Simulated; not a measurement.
WS2 on WS2 (WS2 trigonal-prismatic (1H)), space group P312.

```xyz
78
Lattice="11.3912 0.0000 0.0000 -5.6956 9.8651 0.0000 0.0000 0.0000 27.5300" Properties=species:S:1:pos:R:3 pbc="T T T"
S      1.7548     0.5034     9.0122
S      0.8748     3.5406     9.0096
S      0.0000     6.5767     9.0136
S     -0.8774     9.6132     9.0101
S      3.9427     2.7837     9.0121
S      3.0684     5.8184     9.0101
S      2.1920     8.8524     9.0096
S      7.0091     2.0226     9.0121
S      6.1350     5.0587     9.0121
S      5.2542     8.0937     9.0122
S     10.0779     1.2680     9.0122
S     -2.1909     4.2986     9.0101
S     -3.0668     7.3372     9.0096
W      0.4422     1.7704    10.5870
W     -0.4401     4.8021    10.5872
W     -1.3168     7.8452    10.5872
W      3.5068     1.0126    10.5888
W      2.6253     4.0496    10.5855
W      1.7569     7.0829    10.5872
W      6.5716     0.2488    10.5855
W      5.6956     3.2884    10.5883
W      4.8191     6.3218    10.5888
W      3.9413     9.3628    10.5870
W      8.7609     2.5307    10.5888
W      7.8900     5.5667    10.5855
W     -4.3835     8.5969    10.5870
S      1.7557     0.4985    12.1586
S      0.8762     3.5398    12.1646
S      0.0000     6.5767    12.1481
S     -0.8736     9.6144    12.1657
S      3.9375     2.7904    12.1584
S      3.0675     5.8144    12.1657
S      2.1920     8.8540    12.1646
S      7.0059     2.0148    12.1584
S      6.1434     5.0599    12.1584
S      5.2495     8.0953    12.1586
S     10.0816     1.2712    12.1586
S     -2.1939     4.3013    12.1657
S     -3.0682     7.3364    12.1646
S      6.1417     8.0953    15.3714
S     -3.0675     5.8144    15.3643
S     -2.1920     8.8540    15.3654
S      9.6355     0.4985    15.3714
S     -0.8762     3.5398    15.3654
S      0.0000     6.5767    15.3819
S      0.8736     9.6144    15.3643
S      1.3096     1.2712    15.3714
S      2.1939     4.3013    15.3643
S      3.0682     7.3364    15.3654
S      4.3853     2.0148    15.3716
S      5.2478     5.0599    15.3716
S      7.4537     2.7904    15.3716
W      6.5721     6.3218    16.9412
W      8.7659     4.0496    16.9445
W     -1.7569     7.0829    16.9428
W      4.3835     8.5969    16.9430
W     -0.4422     1.7704    16.9430
W      0.4401     4.8021    16.9428
W      1.3168     7.8452    16.9428
W     -3.9413     9.3628    16.9430
W      2.6304     2.5307    16.9412
W      3.5013     5.5667    16.9445
W      4.8197     0.2488    16.9445
W      5.6956     3.2884    16.9417
W      7.8844     1.0126    16.9412
S      6.1370     8.0937    18.5178
S     -3.0684     5.8184    18.5199
S     -2.1920     8.8524    18.5204
S      9.6364     0.5034    18.5178
S     -0.8748     3.5406    18.5204
S      0.0000     6.5767    18.5164
S      0.8774     9.6132    18.5199
S      1.3134     1.2680    18.5178
S      2.1909     4.2986    18.5199
S      3.0668     7.3372    18.5204
S      4.3821     2.0226    18.5179
S      5.2562     5.0587    18.5179
S      7.4485     2.7837    18.5179
```

The numbers are results of PBE+D3(BJ) (plane waves to 420 eV, PAW), not measurements. Scalar-relativistic, without spin–orbit coupling; with elements this heavy it can move edges by tenths of an eV. Its k-point mesh 3×3×1, Fermi–Dirac width 0.01 eV. A dipole correction is on.

**Question.** List the levels next to the gap at Γ of this cell's own (folded) zone, from the top of the valence band (the table ends after a fixed count of bands, which can cut a degenerate set).

**Answer.** 
```csv
band,E − E_v (eV)
v4,-0.763
v3,-0.752
v2,-0.637
v1,0.000
c1,1.669
c2,1.676
c3,1.683
c4,1.683
```
